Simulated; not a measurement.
System: interstitial H in Al2ZnSe4 (I-4) (charge state +1). Calculation: PBE, PAW (plane waves to 420 eV).

The input:

Input:
```yaml
crystal:
  lattice:
    - [11.25226378, 0.0, 0.0]
    - [0.0, 11.25226378, 0.0]
    - [0.0, 0.0, 10.98356]
  atoms:
    - { symbol: Al, position: [0.2586656, -0.0060524, 0.2369705] }
    - { symbol: Al, position: [0.2506986, 0.4992247, 0.2487197] }
    - { symbol: Al, position: [0.7492197, -0.0001557, 0.24875] }
    - { symbol: Al, position: [0.7506748, 0.4997147, 0.248941] }
    - { symbol: Al, position: [0.2490838, 0.2492738, -0.000811] }
    - { symbol: Al, position: [0.251178, 0.7472217, -0.0026546] }
    - { symbol: Al, position: [0.7512282, 0.250287, 0.0000841] }
    - { symbol: Al, position: [0.7504443, 0.7484377, -0.0002046] }
    - { symbol: Zn, position: [-0.0014266, -0.0014332, -0.0031891] }
    - { symbol: Zn, position: [0.0000979, 0.4974985, 0.0012957] }
    - { symbol: Zn, position: [0.5020442, -0.0000365, -0.0036666] }
    - { symbol: Zn, position: [0.5004165, 0.5003842, 0.0001224] }
    - { symbol: Se, position: [0.378066, 0.1329315, 0.1296863] }
    - { symbol: Se, position: [0.3759388, 0.6305421, 0.1307559] }
    - { symbol: Se, position: [0.882029, 0.132307, 0.1324242] }
    - { symbol: Se, position: [0.8765418, 0.6295181, 0.1299905] }
    - { symbol: Se, position: [0.3833806, 0.3760429, 0.3693285] }
    - { symbol: Se, position: [0.3790898, 0.8770309, 0.3709539] }
    - { symbol: Se, position: [0.8780474, 0.3739735, 0.3683218] }
    - { symbol: Se, position: [0.88128, 0.8727048, 0.3662655] }
    - { symbol: Se, position: [0.1231573, 0.3607727, 0.1401888] }
    - { symbol: Se, position: [0.1258934, 0.8692172, 0.1280431] }
    - { symbol: Se, position: [0.6253706, 0.369133, 0.1301993] }
    - { symbol: Se, position: [0.6245674, 0.8698031, 0.1284817] }
    - { symbol: Se, position: [0.1274004, 0.1199605, 0.3830582] }
    - { symbol: Se, position: [0.1201178, 0.6251217, 0.3669331] }
    - { symbol: Se, position: [0.619384, 0.1262085, 0.3670599] }
    - { symbol: Se, position: [0.6195883, 0.6278055, 0.3659017] }
    - { symbol: Al, position: [0.0011081, 0.2512082, 0.7502463] }
    - { symbol: Al, position: [-0.0011334, 0.748023, 0.7505897] }
    - { symbol: Al, position: [0.4999452, 0.2517752, 0.7504929] }
    - { symbol: Al, position: [0.499217, 0.751113, 0.7489959] }
    - { symbol: Al, position: [-0.0136182, -0.0093549, 0.5093711] }
    - { symbol: Al, position: [-0.0028075, 0.5029716, 0.496871] }
    - { symbol: Al, position: [0.4996813, 0.0045417, 0.4997464] }
    - { symbol: Al, position: [0.5037276, 0.5042838, 0.4998159] }
    - { symbol: Zn, position: [0.2595787, 0.2656785, 0.5096089] }
    - { symbol: Zn, position: [0.2491103, 0.7485118, 0.4986441] }
    - { symbol: Zn, position: [0.7478546, 0.2524416, 0.4978423] }
    - { symbol: Zn, position: [0.7474634, 0.7503542, 0.4992017] }
    - { symbol: Se, position: [0.1224452, 0.3847672, 0.6301024] }
    - { symbol: Se, position: [0.1234516, 0.8799789, 0.6302132] }
    - { symbol: Se, position: [0.6257482, 0.3821337, 0.6307395] }
    - { symbol: Se, position: [0.6238104, 0.8822577, 0.6290216] }
    - { symbol: Se, position: [0.1301563, 0.1242663, 0.8683001] }
    - { symbol: Se, position: [0.129486, 0.6227759, 0.8689794] }
    - { symbol: Se, position: [0.6315546, 0.1261118, 0.8677331] }
    - { symbol: Se, position: [0.6293716, 0.6253011, 0.8687788] }
    - { symbol: Se, position: [0.3721489, 0.1218558, 0.6308046] }
    - { symbol: Se, position: [0.3744699, 0.6195834, 0.6298598] }
    - { symbol: Se, position: [0.8725104, 0.1226936, 0.6310518] }
    - { symbol: Se, position: [0.87266, 0.6196283, 0.6290793] }
    - { symbol: Se, position: [0.3688281, 0.3756167, 0.8705503] }
    - { symbol: Se, position: [0.3682789, 0.8760343, 0.8678907] }
    - { symbol: Se, position: [0.8703503, 0.3752756, 0.8693101] }
    - { symbol: Se, position: [0.8678522, 0.8746276, 0.8677124] }
    - { symbol: H, position: [0.0506494, 0.1912485, 0.2977991] }
  symmetry: { detect: false }
basis:
  ecutwfc: 420
  ecutrho_ratio: 4
  xc_grid: 2
kpoints:
  mp_grid: { grid: [1, 1, 1] }
hamiltonian:
  xc: pbe
  dispersion: none
  pseudopotentials: { kind: paw }
total_charge: 1
scf:
  occupations: { method: fermi_dirac, width: 0.01 }
  n_extra_bands: 24
  lower_state_search: "off"
relax:
  f_tol: 0.025
  max_steps: 70
  adjacent_minimum: "off"
  escape_saddle: false
output:
  forces: true
```

Output (shortened: later set-up and iteration lines, positions, band rows cut):

```
Relaxation: its limit of steps is 70 (relax.max_steps)
WARN dft: RAYON_NUM_THREADS=4 ignored (pool sized by the plan → 4); use --threads N
Pseudopotentials: kind: paw
Pseudopotential: Al, paw, valence charge 3
Pseudopotential: Zn, paw, valence charge 12
Pseudopotential: Se, paw, valence charge 16
Pseudopotential: H, paw, valence charge 1
Functional definition: PBE
Crystal: 57 atoms, lattice volume = 1390.666 Å³
Basis set: ecut = 420 eV, 27169 PW (Γ), exchange–correlation on 160×160×150 points (8 copies of the dense FFT grid, shifted against one another)
Bands: 352, of which v1, the nominal top of the filled ones, is band 328 counted from 1 (327 counted from 0)
Symmetry: 1 space group operations
k-points: 1
Initial density: superposition of atomic densities (neutral atoms scaled as one to the charged cell's electrons …
Initial wavefunctions: pseudopotential atomic-orbital guess
Eigensolver: davidson (1 slots, one band per worker (no LLC map))
Functional: x = pbe(κ = 0.804, μ = 0.2195149727645171), c = pbe(β = 0.06672455060314922)
SCF iter   1: F=—  HF=-210229.458075 eV  |F-HF|=—  |Δ(HF+E_count)|=         —  Δρ=5.27e-3  dr2=4.82e-1  ethr=1.77e-3  ⟨swp⟩=6.0  Hψ=1429  notcnv=0
all-band conjugate gradients solve this SCF's bands
preconditioner: auto → Resta (q_TF=auto, 2.407 Å⁻¹)
SCF iter   2: F=—  HF=-210229.312039 eV  |F-HF|=—  |Δ(HF+E_count)|=   1.46e-1  Δρ=2.07e-3  dr2=8.08e-2  ethr=7.35e-5  ⟨swp⟩=3.0  Hψ=583  notcnv=0  defer=16
SCF iter   3: F=—  HF=-210229.278142 eV  |F-HF|=—  |Δ(HF+E_count)|=   3.39e-2  Δρ=1.36e-3  dr2=2.35e-2  ethr=1.23e-5  ⟨swp⟩=3.0  Hψ=507  notcnv=0  defer=16
SCF iter   4: F=—  HF=-210229.268274 eV  |F-HF|=—  |Δ(HF+E_count)|=   9.87e-3  Δρ=4.74e-4  dr2=2.46e-3  ethr=3.59e-6  ⟨swp⟩=2.0  Hψ=480  notcnv=0  defer=16
SCF iter   5: F=—  HF=-210229.267998 eV  |F-HF|=—  |Δ(HF+E_count)|=   2.76e-4  Δρ=1.46e-4  dr2=3.74e-4  ethr=3.75e-7  ⟨swp⟩=2.0  Hψ=614  notcnv=0  defer=16
SCF iter   6: F=—  HF=-210229.268191 eV  |F-HF|=—  |Δ(HF+E_count)|=   1.92e-4  Δρ=4.37e-5  dr2=3.81e-5  ethr=5.70e-8  ⟨swp⟩=2.0  Hψ=565  notcnv=0  defer=16
SCF iter   7: F=-210229.268241 eV  HF=-210229.268242 eV  |F-HF|=9.45e-7  |Δ(HF+E_count)|=   5.13e-5  Δρ=2.41e-5  dr2=6.68e-6  ethr=2.38e-9  ⟨swp⟩=4.0  Hψ=1203  notcnv=0
SCF 1 converged in 7 iterations: F = -210229.268241 eV  dr2 = 6.68e-6
relax step   1: F+E_penalty+E_count = -210229.26824091 eV  Δ(F+E_penalty+E_count) = +0.000e0 eV  max|allowed force component| = 4.467e-1 eV/Å  Δτ_max = 0.0000 Å  (7 SCF iters, dr2 threshold 1.56e-5 eV, accepted)
density extrapolation: transplant  |δρ|_rms = 3.265e-2 e/Å³  SAD shift = 2.812e-1 e/Å³
SCF 2 converged in 7 iterations: F = -210229.375668 eV  dr2 = 2.47e-6
relax step   2: F+E_penalty+E_count = -210229.37566796 eV  Δ(F+E_penalty+E_count) = -1.074e-1 eV  max|allowed force component| = 2.511e-1 eV/Å  Δτ_max = 0.1946 Å  (7 SCF iters, dr2 threshold 1.25e-5 eV, accepted)
density extrapolation: transplant  |δρ|_rms = 3.273e-2 e/Å³  SAD shift = 1.538e-1 e/Å³
SCF 3 converged in 7 iterations: F = -210229.372306 eV  dr2 = 1.27e-6
relax step   3: F+E_penalty+E_count = -210229.37230599 eV  Δ(F+E_penalty+E_count) = +3.362e-3 eV  max|allowed force component| = 4.143e-1 eV/Å  Δτ_max = 0.0654 Å  (7 SCF iters, dr2 threshold 3.94e-6 eV, rejected (line search))
density extrapolation: transplant  |δρ|_rms = 3.279e-2 e/Å³  SAD shift = 9.933e-2 e/Å³
SCF 4 converged in 8 iterations: F = -210229.397994 eV  dr2 = 5.82e-8
relax step   4: F+E_penalty+E_count = -210229.39799423 eV  Δ(F+E_penalty+E_count) = -2.233e-2 eV  max|allowed force component| = 3.125e-2 eV/Å  Δτ_max = 0.0318 Å  (8 SCF iters, accepted)
density extrapolation: transplant  |δρ|_rms = 3.275e-2 e/Å³  SAD shift = 3.538e-2 e/Å³
SCF 5 converged in 7 iterations: F = -210229.400732 eV  dr2 = 3.62e-8
relax step   5: F+E_penalty+E_count = -210229.40073156 eV  Δ(F+E_penalty+E_count) = -2.737e-3 eV  max|allowed force component| = 2.032e-2 eV/Å  Δτ_max = 0.0214 Å  (7 SCF iters, accepted)
SCF converged after 7 iterations
Free energy (F): -210229.400732 eV
Harris-Foulkes:  -210229.400732 eV  (|F-HF|=1.82e-8)
Internal energy: -210229.400732 eV  (E = F + TS)
E sigma→0 (E₀):  -210229.400732 eV
Fermi energy:    6.404514 eV
--- Per-component energies (eV) ---
  E_band       = -13017.550411
  E_kinetic    = 5221.246489
  E_local      = -102771.505136  (includes V_loc(G=0)·N_el)
  E_nonlocal   = -13995.372418
  E_hartree    = 49386.554271
  E_xc         = -5068.324787
  E_vxc        = -4020.700959  (∫ρ·V_xc dr)
  E_paw        = -83261.200912  (= ΣΔE_a)
  E_vpaw       = 3775.702948  (= ΣTr[D̂ρ^β])
  E_aug_tail   = -0.022981  (compensation charges beyond the density's cutoff)
  E_ewald      = -59740.775257
  E_smearing   = -0.000000  (= −TS)
  E_closure    = 0.000000  (closes the sum)
  E_deformation_potential = 11.885319  (in the stress; not in F)
  Σ components = -210229.400732   (vs F -210229.400732, Δ=0.00e0)
  [band-id]    e_kinetic+e_local+e_nonlocal+2·e_hartree+e_vxc+e_vpaw+e_augmentation_tail = -13017.543515   (vs E_band -13017.550411, Δ=6.90e-3)
--- Forces (eV/Å), atoms counted from 1 ---
  atom   1  Al    -0.00718296     0.00439611     0.00988356
  atom   2  Al    -0.00430199     0.00585069     0.00008534
  atom   3  Al    -0.00114275    -0.00525196     0.00362943
  atom   4  Al     0.00156998     0.00025589     0.00200641
  atom   5  Al     0.00249822    -0.00435973    -0.00356753
  atom   6  Al     0.00139680     0.00422042    -0.00073197
  atom   7  Al    -0.00150181     0.00852418    -0.00340087
  atom   8  Al    -0.00088899     0.00179654    -0.00203285
  atom   9  Zn     0.00442536    -0.00386344     0.00017262
  atom  10  Zn    -0.00095127     0.00346647    -0.00136363
  atom  11  Zn    -0.00271843     0.00282315     0.00128308
  atom  12  Zn     0.00391499     0.00196427    -0.00122970
  atom  13  Se    -0.00028116    -0.00307813    -0.00524895
  atom  14  Se    -0.00132363    -0.00253241     0.00132891
  atom  15  Se     0.00247506    -0.00143459     0.00166003
  atom  16  Se    -0.00179309     0.00148574    -0.00024056
  atom  17  Se     0.00049041    -0.00021480     0.00199187
  atom  18  Se    -0.00328961     0.00698897    -0.00549002
  atom  19  Se     0.00036697    -0.00096328    -0.00420214
  atom  20  Se    -0.00696322    -0.00257736     0.00112811
  atom  21  Se     0.00068208     0.00404672    -0.00142904
  atom  22  Se     0.00028263    -0.00434391    -0.00464083
  atom  23  Se    -0.00203531     0.00251489     0.00028333
  atom  24  Se     0.00089643     0.00034114     0.00062305
  atom  25  Se     0.01282582    -0.01403041     0.01474837
  atom  26  Se     0.00054148    -0.00006524     0.00170713
  atom  27  Se    -0.00129365     0.00215997    -0.00208767
  atom  28  Se     0.00556467    -0.00206700     0.00096584
  atom  29  Al    -0.00583837    -0.00404660    -0.00395364
  atom  30  Al    -0.00169251    -0.00039291    -0.00207531
  atom  31  Al     0.00810319     0.00231920    -0.00202265
  atom  32  Al     0.00061805     0.00280985     0.00101613
  atom  33  Al     0.01420897     0.01185615    -0.00553577
  atom  34  Al     0.00268857    -0.00459526     0.00203797
  atom  35  Al     0.00021836    -0.00485085    -0.00194015
  atom  36  Al    -0.00408845    -0.00613070    -0.00636887
  atom  37  Zn     0.00657290     0.00779802     0.00745551
  atom  38  Zn     0.00156219    -0.00413364     0.00654483
  atom  39  Zn    -0.00080300    -0.00231344    -0.00273035
  atom  40  Zn     0.00210241     0.00165340    -0.00028871
  atom  41  Se    -0.00133369     0.00473964     0.00437209
  atom  42  Se     0.00095252    -0.00476502     0.00046135
  atom  43  Se    -0.00021373     0.00352753    -0.00209934
  atom  44  Se    -0.00006459    -0.00056713    -0.00110118
  atom  45  Se     0.00335502     0.00025119     0.00023535
  atom  46  Se     0.00432011    -0.00142648     0.00126688
  atom  47  Se     0.00101296    -0.00608509     0.00409696
  atom  48  Se     0.00037277    -0.00335424     0.00188853
  atom  49  Se    -0.00451151    -0.00017897     0.00012481
  atom  50  Se    -0.00186100    -0.00024148    -0.00022530
  atom  51  Se    -0.00252778    -0.00384065     0.00140208
  atom  52  Se    -0.00483415     0.00080005    -0.00086410
  atom  53  Se     0.00299541    -0.00020149     0.00340492
  atom  54  Se     0.00008630    -0.00020075    -0.00042149
  atom  55  Se    -0.00186983    -0.00313838     0.00231515
  atom  56  Se    -0.00143201     0.00187513     0.00185597
  atom  57  H     -0.02032206     0.00678899    -0.01465599
  max |Σ_I F_I| component: 4.01e-5 eV/Å
--- Band table ---
  band table: none
--- Relaxed structure (5 steps of the walk, 4 accepted, 0 SCFs on fresh bases) ---
  F+E_penalty+E_count = -210229.40073156 eV   max|allowed force component| = 2.032e-2 eV/Å
```
